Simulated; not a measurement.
## hcp Y (0 0 1) on germanium (1 1 1) (film strained to the substrate, started from cuts of the bulks and a machine-learned relaxation; slabs Ge24 and Y16, which can lie off the formulas)

A periodic stack without vacuum, hcp Y (0 0 1) on germanium (1 1 1) (film strained to the substrate, started from cuts of the bulks and a machine-learned relaxation; slabs Ge24 and Y16, which can lie off the formulas): substrate slab Ge24, film Y16, surface cells [[-1, 2], [-2, 1]] and [[0, -2], [2, 0]], film strained by -3.6 and -3.6 %, outermost planes Ge/Ge and Y/Y as cut, which need not be the usual terminations and can put a slab off its formula.

The start was prepared with a machine-learned potential, and the result is one local minimum, with the in-plane cell held and forces under 0.04 eV/Å; here the two slabs have mixed. At both interfaces Ge atoms sit among Y atoms, so the heights below are negative (the slabs overlap), and this is not an abrupt contact of hcp Y with germanium.

The numbers are results of PBE (plane waves to 420 eV, PAW), not measurements. Spin–orbit coupling is left out; the runs are not spin-polarised; PBE gaps are too small against experiment. Its k-point mesh 4×4×1, Fermi–Dirac width 0.05 eV.

```
Item                                                                                         Value
-------------------------------------------------------------------------------  -----------------
interface area                                                                             43.1 Å²
period                                                                                     24.18 Å
heights between the nearest atoms of the two slabs at the two interfaces         -2.44 and -2.44 Å
Ge–Y contacts across the interfaces within 1.22 times the sum of covalent radii    54, mean 3.06 Å
```

```
Y2Ge3
1.0
    7.05633     0.00122     0.09436
    3.52680     6.10909     0.16370
   -3.96779    -2.39718    24.08615
Ge Y
24 16
Direct
  0.05074   0.33808   0.03444
  0.75316   0.60562   0.95738
  0.30475   0.70746   0.94481
  0.96728   0.49335   0.13381
  0.61609   0.14420   0.11461
  0.30847   0.82192   0.12940
  0.32152   0.16366   0.16517
  0.97435   0.84934   0.16650
  0.64175   0.48732   0.16824
  0.35203   0.19800   0.26830
  0.02130   0.86655   0.26992
  0.69269   0.52593   0.27130
  0.69681   0.87803   0.30173
  0.36819   0.53740   0.30312
  0.03744   0.20599   0.30474
  0.74773   0.91663   0.40479
  0.41516   0.55461   0.40655
  0.06799   0.24030   0.40787
  0.08102   0.58204   0.44364
  0.77341   0.25974   0.45843
  0.42222   0.91063   0.43923
  0.08482   0.69636   0.62822
  0.63638   0.79828   0.61566
  0.33879   0.06582   0.53862
  0.80493   0.90783   0.52723
  0.39971   0.61458   0.53011
  0.94455   0.34115   0.59023
  0.49266   0.28499   0.62633
  0.28887   0.94233   0.69468
  0.78989   0.97090   0.72077
  0.26134   0.47309   0.73806
  0.78381   0.47448   0.73772
  0.12817   0.93083   0.83497
  0.60570   0.92944   0.83531
  0.10056   0.46161   0.87834
  0.59964   0.43300   0.85226
  0.44499   0.06284   0.98281
  0.89700   0.11891   0.94671
  0.58461   0.49608   0.04581
  0.98977   0.78938   0.04293
```
